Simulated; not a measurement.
Ga vacancy + O on the N site + 2 H in wurtzite GaN. These are PBE, PAW (plane waves to 420 eV) values and carry that method's errors.

Input file:

Input:
```yaml
crystal:
  lattice:
    - [9.65542959, 0.0, 0.0]
    - [0.0, 11.14912974, 0.0]
    - [0.0, 0.0, 10.4861943]
  atoms:
    - { symbol: Ga, position: [-0.0000366601, 0.335324182, 0.2455876631] }
    - { symbol: Ga, position: [0.1665927789, 0.0839558447, 0.2480705109] }
    - { symbol: Ga, position: [0.1689188427, 0.4188544274, 0.5008081371] }
    - { symbol: N, position: [-0.0000178862, 0.1681476739, 0.1903869244] }
    - { symbol: O, position: [-0.0000281982, 0.3514067822, 0.4305115917] }
    - { symbol: N, position: [0.1758095689, 0.0794003079, 0.4362988141] }
    - { symbol: N, position: [0.1673945153, 0.4172740738, 0.1884903864] }
    - { symbol: Ga, position: [-0.0000391124, 0.1668177974, 0.9979054037] }
    - { symbol: Ga, position: [-0.0000447398, 0.3268687447, 0.7464374051] }
    - { symbol: Ga, position: [0.1620428319, 0.0849445619, 0.7486069783] }
    - { symbol: Ga, position: [0.1663384691, 0.4166276596, 0.9990468239] }
    - { symbol: N, position: [-0.0000559557, 0.1648662453, 0.6899802957] }
    - { symbol: N, position: [-0.0000386668, 0.3341021728, 0.9386497411] }
    - { symbol: N, position: [0.1673748347, 0.0827801807, 0.9399394177] }
    - { symbol: N, position: [0.1657016899, 0.416101336, 0.6870978714] }
    - { symbol: Ga, position: [-0.0000386106, 0.6667175355, 0.5004667623] }
    - { symbol: Ga, position: [-0.0000318706, 0.833672988, 0.2503233493] }
    - { symbol: Ga, position: [0.166815375, 0.5840141433, 0.2501329992] }
    - { symbol: Ga, position: [0.1669629684, 0.9141185702, 0.5024221269] }
    - { symbol: N, position: [-0.0000382605, 0.6668606653, 0.1885996498] }
    - { symbol: N, position: [-0.0000450017, 0.8335240431, 0.4388185155] }
    - { symbol: N, position: [0.1672790057, 0.5845274607, 0.4384355268] }
    - { symbol: N, position: [0.1665759699, 0.9168979838, 0.1889662489] }
    - { symbol: Ga, position: [-0.0000415735, 0.6666362774, 0.9999565133] }
    - { symbol: Ga, position: [-0.0000459958, 0.8333779512, 0.7507213837] }
    - { symbol: Ga, position: [0.166170033, 0.5826626414, 0.7499218756] }
    - { symbol: Ga, position: [0.1667747592, 0.9167678718, 1.0001594002] }
    - { symbol: N, position: [-0.000041155, 0.6664676574, 0.688540022] }
    - { symbol: N, position: [-0.0000405551, 0.83315625, 0.9390209228] }
    - { symbol: N, position: [0.1667234631, 0.5833419373, 0.9382816023] }
    - { symbol: N, position: [0.1669250727, 0.9159346997, 0.6893624271] }
    - { symbol: Ga, position: [0.3364727983, 0.1674367046, 0.5023581181] }
    - { symbol: Ga, position: [0.333571583, 0.3332222068, 0.2494247897] }
    - { symbol: Ga, position: [0.4999747381, 0.0835273798, 0.2499708512] }
    - { symbol: Ga, position: [0.4999560765, 0.4171677241, 0.5002583754] }
    - { symbol: N, position: [0.3335897379, 0.1669529738, 0.18829972] }
    - { symbol: N, position: [0.332197113, 0.3331424989, 0.43808542] }
    - { symbol: N, position: [0.499950404, 0.0833279915, 0.4384165273] }
    - { symbol: N, position: [0.4999680712, 0.4167907614, 0.188364924] }
    - { symbol: Ga, position: [0.3331294877, 0.1663680083, 0.999575742] }
    - { symbol: Ga, position: [0.3327693318, 0.3327010773, 0.7497018415] }
    - { symbol: Ga, position: [0.499967809, 0.0829336366, 0.7510598593] }
    - { symbol: Ga, position: [0.4999607537, 0.4164608606, 0.9995832461] }
    - { symbol: N, position: [0.3335741899, 0.1661320584, 0.689214175] }
    - { symbol: N, position: [0.3332331207, 0.3333849099, 0.9381094327] }
    - { symbol: N, position: [0.4999684688, 0.0831285843, 0.9390305527] }
    - { symbol: N, position: [0.4999598997, 0.4163382489, 0.6882102537] }
    - { symbol: Ga, position: [0.3339572434, 0.6670931793, 0.5006861992] }
    - { symbol: Ga, position: [0.3333034531, 0.8335089936, 0.2502994096] }
    - { symbol: Ga, position: [0.4999656544, 0.5835401532, 0.2498568058] }
    - { symbol: Ga, position: [0.4999586508, 0.916704471, 0.5009026939] }
    - { symbol: N, position: [0.3333911592, 0.6669179728, 0.1884411221] }
    - { symbol: N, position: [0.3337325379, 0.8332561197, 0.4387047293] }
    - { symbol: N, position: [0.4999598229, 0.5832042101, 0.4383044441] }
    - { symbol: N, position: [0.4999617403, 0.9168464801, 0.188946818] }
    - { symbol: Ga, position: [0.3333312093, 0.6665719565, 0.9999543855] }
    - { symbol: Ga, position: [0.3331863798, 0.8332559963, 0.7508213614] }
    - { symbol: Ga, position: [0.4999619836, 0.5830266997, 0.7502710201] }
    - { symbol: Ga, position: [0.4999562022, 0.9165970985, 1.000429989] }
    - { symbol: N, position: [0.333309424, 0.6662857295, 0.6888182626] }
    - { symbol: N, position: [0.3334803738, 0.8330833128, 0.9390295532] }
    - { symbol: N, position: [0.4999636284, 0.5831184032, 0.9385754326] }
    - { symbol: N, position: [0.4999634255, 0.9163102799, 0.6889575293] }
    - { symbol: Ga, position: [0.6634203798, 0.1674308079, 0.502346273] }
    - { symbol: Ga, position: [0.6663575837, 0.3332251207, 0.2494247861] }
    - { symbol: Ga, position: [0.8334024163, 0.0839778982, 0.2481350347] }
    - { symbol: Ga, position: [0.8309704076, 0.4188547729, 0.5008286074] }
    - { symbol: N, position: [0.6663810999, 0.1669399501, 0.1883331438] }
    - { symbol: N, position: [0.6677254794, 0.3331432835, 0.4380831939] }
    - { symbol: N, position: [0.8241493453, 0.0794097093, 0.4363429984] }
    - { symbol: N, position: [0.832540179, 0.4172681161, 0.1884836116] }
    - { symbol: Ga, position: [0.6668007767, 0.166363972, 0.9996076863] }
    - { symbol: Ga, position: [0.667141632, 0.3326923107, 0.7497179552] }
    - { symbol: Ga, position: [0.8378589978, 0.0849480385, 0.7486234386] }
    - { symbol: Ga, position: [0.8335831251, 0.4166280396, 0.9990446008] }
    - { symbol: N, position: [0.6663429202, 0.1661389842, 0.689208244] }
    - { symbol: N, position: [0.6666854, 0.3333776563, 0.938122066] }
    - { symbol: N, position: [0.8325460356, 0.0827844926, 0.9399455671] }
    - { symbol: N, position: [0.8342029651, 0.416101226, 0.68710526] }
    - { symbol: Ga, position: [0.6659591395, 0.6670909274, 0.5006838207] }
    - { symbol: Ga, position: [0.6666296293, 0.8335128221, 0.2502915463] }
    - { symbol: Ga, position: [0.8331184993, 0.5840006558, 0.2501421831] }
    - { symbol: Ga, position: [0.8329320191, 0.9141044883, 0.5024320521] }
    - { symbol: N, position: [0.6665464965, 0.6669164343, 0.1884474849] }
    - { symbol: N, position: [0.6661795646, 0.8332482449, 0.4387001195] }
    - { symbol: N, position: [0.8326469827, 0.5845184121, 0.438441134] }
    - { symbol: N, position: [0.8333596254, 0.9169201187, 0.1889874839] }
    - { symbol: Ga, position: [0.6665950778, 0.6665662319, 0.9999638124] }
    - { symbol: Ga, position: [0.6667358494, 0.8332531376, 0.750836806] }
    - { symbol: Ga, position: [0.8337483074, 0.5826660697, 0.7499180359] }
    - { symbol: Ga, position: [0.8331525378, 0.9167791798, 1.0001757158] }
    - { symbol: N, position: [0.6666079976, 0.6662905813, 0.6888160952] }
    - { symbol: N, position: [0.6664494563, 0.8330836127, 0.9390449953] }
    - { symbol: N, position: [0.833199524, 0.5833420915, 0.9382771268] }
    - { symbol: N, position: [0.8329882161, 0.9159401147, 0.689372481] }
    - { symbol: H, position: [0.0942726775, 0.125202047, 0.4769235201] }
    - { symbol: H, position: [-0.0943931931, 0.1251670997, 0.4772104048] }
  host:
    repeats: [3, 2, 2]
    atoms:
      - { symbol: Ga, position: [0.0, 0.3333333, 0.9996332] }
      - { symbol: Ga, position: [0.0, 0.6666667, 0.4996332] }
      - { symbol: Ga, position: [0.5, 0.1666667, 0.4996332] }
      - { symbol: Ga, position: [0.5, 0.8333333, 0.9996332] }
      - { symbol: N, position: [0.0, 0.3333333, 0.3763668] }
      - { symbol: N, position: [0.0, 0.6666667, 0.8763668] }
      - { symbol: N, position: [0.5, 0.1666667, 0.8763668] }
      - { symbol: N, position: [0.5, 0.8333333, 0.3763668] }
basis:
  ecutwfc: 420
  ecutrho_ratio: 4
  xc_grid: 2
kpoints:
  mp_grid: { grid: [2, 2, 2], shift: [0.5, 0.5, 0.5] }
hamiltonian:
  xc: pbe
  dispersion: none
  pseudopotentials: { kind: paw }
scf:
  n_extra_bands: 34
  occupations: { method: fermi_dirac, width: 0.01 }
checkpoint:
  read: qp0m0.run
  write: qp0m0.mesh.run
  write_every: 1000
  write_wavefunctions: false
output:
  forces: true
  eigenvalues: true
  eigenstates:
    kpoints:
      - [0.0, 0.0, 0.0]
    e_range: [-2.7, 2.7]
    localisation: true
```

Program output, shortened and rounded:

```
WARN dft: RAYON_NUM_THREADS=4 ignored (pool sized by the plan → 4); use --threads N
Pseudopotentials: kind: paw
Pseudopotential: Ga, paw, valence charge 13
Pseudopotential: N, paw, valence charge 5
Pseudopotential: O, paw, valence charge 6
Pseudopotential: H, paw, valence charge 1
Functional definition: PBE
Crystal: 97 atoms, lattice volume = 1128.835 Å³
Basis set: ecut = 420 eV, 22095 PW (Γ), exchange–correlation on 144×150×144 points (8 copies of the dense FFT grid, shifted against one another)
Bands: 461, of which v1, the nominal top of the filled ones, is band 427 counted from 1 (426 counted from 0)
Symmetry: 1 space group operations
Space group: P1 (ITA 1), of the structure as read, at distance tolerance 1.0e-4 Å
k-points: 4 of 8 (time reversal used)
Initial density: read from a saved state, or passed on in memory by an earlier SCF of this step, an earlier step, the calling program or the single point that …
Stability of the state it starts from, as read at its close in the unpolarized treatment …
Initial wavefunctions: pseudopotential atomic-orbital guess
Eigensolver: davidson
Functional: x = pbe(κ = 0.804, μ = 0.219515), c = pbe(β = 0.066725)
WARN: concurrent solve slots capped 4 → 3 …
iter 1 solved again at ethr=9.99e-8 eV; its pass at ethr=3.10e-3 eV (dr2=8.53e-4 eV) is discarded
SCF iter   1: F=—  HF=-196491.678389 eV  |F-HF|=—  |Δ(HF+E_count)|=         —  Δρ=3.29e-6  dr2=1.19e-7  ethr=9.99e-8  ⟨swp⟩=4.0  Hψ=12569  notcnv=0
all-band conjugate gradients solve this SCF's bands
preconditioner: auto → Resta (q_TF=auto, 2.604 Å⁻¹)
SCF iter   2: F=—  HF=-196491.678475 eV  |F-HF|=—  |Δ(HF+E_count)|=   8.63e-5  Δρ=1.22e-6  dr2=2.21e-8  ethr=1.17e-11  ⟨swp⟩=3.8  Hψ=8121  notcnv=0
SCF iter   3: F=-196491.678475 eV  HF=-196491.678475 eV  |F-HF|=1.75e-10  |Δ(HF+E_count)|=  9.31e-10  Δρ=6.60e-7  dr2=7.95e-9  ethr=2.59e-12  ⟨swp⟩=1.0  Hψ=5412  notcnv=0
SCF 1 converged in 3 iterations: F = -196491.678475 eV  dr2 = 7.95e-9
NSCF: frozen V_eff on 1 k-points
SCF converged after 3 iterations
Stability not checked: this state was not tested for a lower state beside it, because too few of the mixer's solves of this state at the end of the SCF gave a …
Free energy (F): -196491.678475 eV
Harris-Foulkes:  -196491.678475 eV  (|F-HF|=1.75e-10)
Internal energy: -196491.678475 eV  (E = F + TS)
E sigma→0 (E₀):  -196491.678475 eV
Fermi energy:    10.495019 eV
--- Per-component energies (eV) ---
  E_band       = -727.815752
  E_kinetic    = 11770.988527
  E_local      = -94672.765663  (includes V_loc(G=0)·N_el)
  E_nonlocal   = 22347.126635
  E_hartree    = 43416.960156
  E_xc         = -6126.140989
  E_vxc        = -6396.394400  (∫ρ·V_xc dr)
  E_paw        = -99823.282469  (= ΣΔE_a)
  E_vpaw       = -20610.694894  (= ΣTr[D̂ρ^β])
  E_aug_tail   = 0.003302  (compensation charges beyond the density's cutoff)
  E_ewald      = -73404.567974
  E_smearing   = -0.000000  (= −TS)
  E_closure    = -0.000000  (closes the sum)
  Σ components = -196491.678475   (vs F -196491.678475, Δ=0.00e0)
  [band-id]    e_kinetic+e_local+e_nonlocal+2·e_hartree+e_vxc+e_vpaw+e_augmentation_tail = -727.816180   (vs E_band -727.815752, Δ=-4.28e-4)
--- Forces (eV/Å), atoms counted from 1 ---
  atom   1  Ga     0.00114053     0.00576618     0.00985499
  atom   2  Ga    -0.00332492     0.00274058     0.00104778
  atom   3  Ga     0.00630417     0.00536985     0.00244416
  atom   4  N      0.00065035    -0.00438153    -0.00489136
  atom   5  O     -0.00314312    -0.00432762    -0.00751937
  atom   6  N      0.00033012    -0.00055578    -0.00419346
  atom   7  N      0.00004748     0.00012797    -0.00207774
  atom   8  Ga     0.00033133     0.00221163     0.00506703
  atom   9  Ga     0.00007255     0.00138760     0.00605795
  atom  10  Ga     0.00131395     0.00026224     0.00367389
  atom  11  Ga    -0.00054749    -0.00112635     0.00225794
  atom  12  N      0.00082087    -0.00122438    -0.00469598
  atom  13  N     -0.00011571    -0.00079011    -0.00495197
  atom  14  N     -0.00012177     0.00027748    -0.00297231
  atom  15  N     -0.00041113    -0.00051418    -0.00284102
  atom  16  Ga     0.00019195     0.00185170     0.00043131
  atom  17  Ga    -0.00096135    -0.00000900    -0.00144759
  atom  18  Ga     0.00121715    -0.00219770    -0.00168025
  atom  19  Ga     0.00167341    -0.00075343    -0.00041065
  atom  20  N      0.00004889     0.00068599     0.00082878
  atom  21  N     -0.00020239    -0.00199048     0.00145166
  atom  22  N     -0.00177514    -0.00328940     0.00105325
  atom  23  N      0.00141011    -0.00011815     0.00027333
  atom  24  Ga     0.00027916    -0.00180813     0.00014497
  atom  25  Ga     0.00047316    -0.00057860    -0.00006534
  atom  26  Ga    -0.00062485     0.00010211     0.00050182
  atom  27  Ga     0.00057990     0.00047360     0.00092338
  atom  28  N      0.00006012    -0.00028664    -0.00033879
  atom  29  N     -0.00013905     0.00039452    -0.00020203
  atom  30  N     -0.00051904     0.00044558    -0.00086027
  atom  31  N     -0.00065873     0.00093324    -0.00043930
  atom  32  Ga     0.00200780     0.00035051    -0.00027549
  atom  33  Ga    -0.00164917     0.00230200    -0.00034325
  atom  34  Ga    -0.00018097    -0.00027573    -0.00262898
  atom  35  Ga     0.00026490    -0.00320791    -0.00077067
  atom  36  N      0.00018491    -0.00171795     0.00097861
  atom  37  N     -0.00051572     0.00008519     0.00062163
  atom  38  N      0.00007680     0.00094811     0.00129451
  atom  39  N     -0.00045628     0.00058766    -0.00041986
  atom  40  Ga    -0.00060660     0.00139185     0.00053824
  atom  41  Ga     0.00049466    -0.00145630     0.00019704
  atom  42  Ga    -0.00079074     0.00141047    -0.00137777
  atom  43  Ga    -0.00028613    -0.00017670     0.00102236
  atom  44  N     -0.00052166     0.00070717    -0.00015945
  atom  45  N     -0.00028178    -0.00100183    -0.00041431
  atom  46  N     -0.00006321     0.00018955     0.00032742
  atom  47  N      0.00003195     0.00071111    -0.00008521
  atom  48  Ga     0.00064738     0.00021887     0.00005106
  atom  49  Ga     0.00039966     0.00019508    -0.00146395
  atom  50  Ga     0.00001343    -0.00099729    -0.00088983
  atom  51  Ga    -0.00014145    -0.00158746     0.00038331
  atom  52  N     -0.00031411     0.00027291     0.00124476
  atom  53  N     -0.00050120    -0.00020977     0.00121708
  atom  54  N     -0.00013941     0.00112737     0.00015928
  atom  55  N      0.00031193    -0.00046238     0.00065850
  atom  56  Ga     0.00059945    -0.00097919     0.00006309
  atom  57  Ga     0.00001221    -0.00032006    -0.00036100
  atom  58  Ga    -0.00019798    -0.00007093     0.00048340
  atom  59  Ga     0.00089780    -0.00075797     0.00031487
  atom  60  N      0.00040232     0.00030966    -0.00072043
  atom  61  N     -0.00010679     0.00055545    -0.00012618
  atom  62  N     -0.00002891     0.00033516     0.00082709
  atom  63  N      0.00002046    -0.00021032    -0.00043418
  atom  64  Ga     0.00020368     0.00049906     0.00051414
  atom  65  Ga     0.00214352     0.00144982    -0.00029073
  atom  66  Ga     0.00211515     0.00153140    -0.00131144
  atom  67  Ga    -0.00168148     0.00417904     0.00028600
  atom  68  N     -0.00086248    -0.00052295     0.00075501
  atom  69  N     -0.00105235    -0.00043637     0.00081647
  atom  70  N      0.00057200     0.00112855     0.00317660
  atom  71  N     -0.00076578     0.00043015    -0.00123273
  atom  72  Ga     0.00076691     0.00116975     0.00008687
  atom  73  Ga    -0.00059408    -0.00050619    -0.00063447
  atom  74  Ga    -0.00134491    -0.00024900     0.00346069
  atom  75  Ga     0.00083808    -0.00123538     0.00189354
  atom  76  N      0.00013398    -0.00005096    -0.00029525
  atom  77  N      0.00067967    -0.00092965    -0.00038153
  atom  78  N      0.00013201     0.00016035    -0.00268387
  atom  79  N      0.00072022    -0.00057484    -0.00203287
  atom  80  Ga    -0.00029940    -0.00000854     0.00011288
  atom  81  Ga    -0.00021837     0.00049798    -0.00100661
  atom  82  Ga    -0.00140863    -0.00095753    -0.00231904
  atom  83  Ga    -0.00043895     0.00020769    -0.00096824
  atom  84  N      0.00018801     0.00002338     0.00128528
  atom  85  N      0.00010486     0.00023550     0.00109766
  atom  86  N      0.00098595    -0.00274767     0.00125298
  atom  87  N     -0.00083086    -0.00057510     0.00036366
  atom  88  Ga    -0.00051640    -0.00014119    -0.00046415
  atom  89  Ga    -0.00032048     0.00001558    -0.00054874
  atom  90  Ga     0.00034568    -0.00008589     0.00086075
  atom  91  Ga    -0.00079953    -0.00000324     0.00129792
  atom  92  N     -0.00002106    -0.00011193    -0.00056167
  atom  93  N     -0.00051665     0.00061047    -0.00013117
  atom  94  N      0.00028103     0.00002647    -0.00053285
  atom  95  N      0.00030060     0.00019128    -0.00078798
  atom  96  H     -0.00074105     0.00062012     0.00461152
  atom  97  H     -0.00208282    -0.00117282    -0.00205884
  max |Σ_I F_I| component: 3.37e-5 eV/Å
--- Band table (eV) ---
  k-point 0: bands = [bands 416 to 437 of 461] ["8.1601", "8.2008", "8.3023", "8.3377", "8.3855", "8.4932", "8.5234", "8.5681", "8.6138", "8.7732", "8.9272", "9.2123", "11.7782", "12.8074", "13.0171", "13.0571", "13.2542", "13.4366", "13.4856", "13.5569", "13.6289", "13.6970"]
  k-point 1: bands = [bands 416 to 437 of 461] ["8.1612", "8.2034", "8.2967", "8.3487", "8.3972", "8.5070", "8.5255", "8.5576", "8.6083", "8.7699", "8.9276", "9.2113", "11.7784", "12.8214", "13.0172", "13.0421", "13.2482", "13.4097", "13.5027", "13.5627", "13.6290", "13.6905"]
  k-point 2: bands = [bands 416 to 437 of 461] ["8.1612", "8.2034", "8.2968", "8.3487", "8.3972", "8.5070", "8.5255", "8.5576", "8.6083", "8.7699", "8.9276", "9.2113", "11.7784", "12.8214", "13.0172", "13.0421", "13.2482", "13.4097", "13.5026", "13.5626", "13.6290", "13.6905"]
  k-point 3: bands = [bands 416 to 437 of 461] ["8.1601", "8.2007", "8.3023", "8.3377", "8.3855", "8.4932", "8.5235", "8.5680", "8.6138", "8.7731", "8.9272", "9.2123", "11.7782", "12.8074", "13.0171", "13.0571", "13.2542", "13.4366", "13.4856", "13.5568", "13.6290", "13.6970"]
```
